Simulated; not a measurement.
```
AlAs
1.0
    0.00000     2.83674     2.83674
    2.83674     0.00000     2.83674
    2.83674     2.83674     0.00000
As Al
1 1
Direct
  0.25000   0.25000   0.25000
  0.00000   0.00000   0.00000
```

Dynamical quadrupoles are not included in the interpolation of the phonons between the solved wave vectors.

Q: By how much do the lattice constants and the volume change from 300 K to 650 K (quasi-harmonic approximation, PBEsol), and how far does the bulk modulus soften?

A: a by 0.17 %, the volume by 0.52 %; B_T goes from 69.4 to 66.4 GPa. Whether this phase is the stable one at each condition was not tested.

The PAW data sets were generated under PBE and serve the other functionals too.
